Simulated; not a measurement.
## GaN, alloy series

The reference is GaN in the wurtzite structure (space group P6_3mc, No. 186; a = 3.1831 Å, c = 5.1836 Å).

The other end (x = 1) is InN in the wurtzite structure (space group P6_3mc, No. 186): 15.59 Å³/atom, gap 0.07 eV (both with r2SCAN, which puts this gap far too low).

In replaces a fraction x of Ga; each row is one arrangement (x, atoms in the cell, starting space group or random), fully relaxed.

Levels (PAW): r2SCAN (500 eV, spin-orbit coupling left out); HSE06 (420 eV, scalar-relativistic without spin-orbit coupling).

Band gaps by level, all at the geometries relaxed with r2SCAN:

```json
[
 {"case": "base", "r2SCAN": "2.35 eV", "HSE06": "3.20 eV"},
 {"case": "x(In) = 0.5, 8 atoms, Pmc2_1", "r2SCAN": "0.85 eV", "HSE06": "1.59 eV"},
 {"case": "x(In) = 0.75, 8 atoms, P3m1", "r2SCAN": "0.28 eV", "HSE06": "0.96 eV"},
 {"case": "x(In) = 0.75, 8 atoms, Pm", "r2SCAN": "0.34 eV", "HSE06": "1.03 eV"}
]
```

Single points use the geometry relaxed with r2SCAN. These are small ordered cells, not random alloys; other orderings at the same x differ. Whether these cells are dynamically stable was not tested. The zero or small gap of InN and In3GaN4 can change with the level of theory.
